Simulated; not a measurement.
Abridged output:

```
Pseudopotential: In, paw, valence charge 13
Pseudopotential: Cl, paw, valence charge 7
Crystal: 4 atoms, lattice volume = 125.355 Å³
Basis set: ecut = 420 eV, 2481 PW (Γ), exchange–correlation on 90×90×60 points (8 copies of the dense FFT grid, shifted against one another)
Bands: 24, of which v1, the nominal top of the filled ones, is band 20 counted from 1 (19 counted from 0)
Symmetry: 8 space group operations
k-points: 105 of 512
Functional: x = pbe(κ = 0.804, μ = 0.2195149727645171), c = pbe(β = 0.06672455060314922)
SCF iter   1: F=—  HF=-13359.410704 eV  |F-HF|=—  |Δ(HF+E_count)|=         —  Δρ=3.81e-2  dr2=3.89e0  ethr=3.10e-3  ⟨swp⟩=5.5  Hψ=11217  notcnv=0
SCF iter   2: F=—  HF=-13358.267620 eV  |F-HF|=—  |Δ(HF+E_count)|=    1.14e0  Δρ=1.02e-2  dr2=2.66e-1  ethr=3.10e-3  ⟨swp⟩=3.0  Hψ=7708  notcnv=0
SCF 1 converged in 10 iterations: F = -13358.182892 eV  dr2 = 7.81e-11
SCF converged after 10 iterations
Free energy (F): -13358.182892 eV
Internal energy: -13358.182892 eV  (E = F + TS)
E sigma→0 (E₀):  -13358.182892 eV
Entropy (-TS):   -0.000000 eV (-0.000 meV/atom)
Fermi energy:    5.179519 eV
--- Forces (eV/Å), atoms counted from 1 ---
  atom   1  In     0.00000000     0.00056339     0.00000000
  atom   2  In     0.00000000    -0.00056339    -0.00000000
  atom   3  Cl     0.00000000     0.00053402    -0.00000000
  atom   4  Cl     0.00000000    -0.00053402     0.00000000
--- Stress (GPa, compression-positive) ---
       -0.007654       0.000000       0.000000
        0.000000       0.006012      -0.000000
        0.000000      -0.000000      -0.001851
  P = ⅓ Tr σ = -0.0012 GPa (-0.012 kbar)
```

Task: What was computed, and what are the main results?

Result: InCl, 4 atoms in the cell, with the program, PBE, PAW, cutoff 420 eV, no SOC, earlier PAW set. The last SCF converged to F = -13358.182892 eV, or -3339.5457 eV per atom, at a pressure of 0.00 GPa. The total energy compares only with runs of the same code, potentials and settings.

Whether these cells are dynamically stable was not tested. The cell was made from InS by this change: S → Cl; the result is a model cell, its experimental status unchecked. InCl (to Cmcm) changed shape or symmetry markedly on relaxing and may have left the parent's structure type.
